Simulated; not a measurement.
Results of r²SCAN+rVV10 (plane waves, PAW) for rock-salt PrS.

Run with plane-wave cutoff 560 eV, 16×16×16 k mesh, Fermi–Dirac smearing 0.05 eV, spin-polarised with parallel moments, scalar-relativistic PAW data made under PBE.

Computed at the level's own relaxed cell.

Problem. Give the computed lattice constant a.

Solution. 
- lattice constant a: 5.830 Å

Note: the magnetic order was assumed, not searched for or taken from measurement; the 4f shell is treated without U or exact exchange, so its levels and filling can be wrong; the volume lies 5 % above that of the published cell.

Spin–orbit coupling is not included; it can open a gap where bands touch, and shift volumes and moduli.

Computed values are for the static lattice.

It cost about 4 core-minutes (a rough figure) of CPU time.

The program is a first-principles code.
